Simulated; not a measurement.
## HfO2: uniaxial strain ε_xx = +2.79 %

Consider HfO2 (space group P4_2/nmc, No. 137; a = 3.605 Å, c = 5.265 Å). Axes: x, y, z lie along a, b, c of the conventional cell.

Perturbation: uniaxial strain ε_xx = +2.79 %, all other strain components held at zero; the atoms relax in the strained cell.

Level of theory: PBE/PAW, no spin-orbit coupling, earlier PAW set. Settings: 9×9×6 k-points, 0.05 eV Fermi–Dirac smearing.

```json
[
 {"quantity": "volume per atom", "base": "11.40 Å³", "changed": "11.72 Å³", "shift": "+0.32 Å³"},
 {"quantity": "shortest interatomic distance", "base": "2.070 Å", "changed": "2.069 Å", "shift": "-0.001 Å"},
 {"quantity": "energy relative to the base (free energy F)", "base": "0 meV/atom", "changed": "+9.2 meV/atom", "shift": "+9.2 meV/atom"},
 {"quantity": "pressure (mean of the normal stresses, compression positive)", "base": "0.00 GPa", "changed": "-5.40 GPa", "shift": "-5.40 GPa"},
 {"quantity": "band gap", "base": "4.67 eV", "changed": "4.49 eV", "shift": "-0.18 eV"},
 {"quantity": "gap character", "base": "–", "changed": "indirect, k = (0.222, 0.222, 0) in the run's primitive reciprocal basis → Γ", "shift": "–"},
 {"quantity": "smallest direct gap", "base": "4.73 eV", "changed": "4.59 eV", "shift": "-0.14 eV"},
 {"quantity": "electron mass (principal values)", "base": "0.88, 0.88, 1.0 mₑ (at Γ)", "changed": "0.61, 0.62, 2.0 mₑ (at Γ)", "shift": "–"},
 {"quantity": "stress (xx, yy, zz, yz, xz, xy; compression positive)", "base": "–", "changed": "(-8.96, -5.94, -1.30, 0.00, 0.00, 0.00) GPa", "shift": "–"}
]
```

Final structure:

```yaml
crystal:
  lattice:
    - [3.70539, 0.00000, 0.00000]
    - [0.00000, 3.60482, 0.00000]
    - [0.00000, 0.00000, 5.26502]
  atoms:
    - { symbol: Hf, position: [0.00000, 0.00000, 0.99718] }
    - { symbol: Hf, position: [0.50000, 0.50000, 0.50282] }
    - { symbol: O, position: [0.00000, 0.50000, 0.19006] }
    - { symbol: O, position: [0.00000, 0.50000, 0.68898] }
    - { symbol: O, position: [0.50000, 0.00000, 0.30994] }
    - { symbol: O, position: [0.50000, 0.00000, 0.81102] }
```

Cost of the whole job for the changed cell (relaxation, final SCF and bands): roughly 2.5 core-minutes.

Spin-orbit coupling, missing from the scalar runs, can matter with Hf. Effective masses come from finite differences of ±0.01 Å⁻¹. No phonon test of stability was made. This is not the structure that HfO2 has at room temperature and ambient pressure. k-point labels follow each cell's own Brillouin zone.
